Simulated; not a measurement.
**Co: tensor shear ε_xy = +0.27 %**

Take Co in the hcp (Mg type) structure (space group P6_3/mmc, No. 194; a = 2.456 Å, c = 3.972 Å; ferromagnetic; relaxed with 0.1 eV smearing) as the base. Axes: x lies along a and z along c of the hexagonal cell.

The change: a pure shear with ε_xy = ε_yx = 0.0027; the atoms relax in the strained cell.

All numbers come from plane-wave PAW DFT at the PBEsol level (unnamed code 420 eV), spin-orbit coupling left out. Settings: 27×27×15 k-points, 0.1 eV Fermi–Dirac smearing.

The volume per atom remains 10.38 Å³ and the space group changes from P6_3/mmc (No. 194) to P2_1/m (No. 11). The energy hardly moves and the pressure (mean of the normal stresses, compression positive) is still 0.0 GPa. The band gap remains zero and the magnetic state remains ferromagnetic. The largest site moment remains 1.63 μB and the stress (xx, yy, zz, yz, xz, xy; compression positive) amounts to (0.0, 0.0, 0.0, 0.0, 0.0, -0.6) GPa.

Cost of the whole job for the changed cell (relaxation, final SCF and bands): about 9 core-minutes (a rough figure).

The magnetic state is the one reached from the starting moments; the real material's order can differ, and small cells can't hold many antiferromagnetic ones. Whether these cells are dynamically stable was not tested.
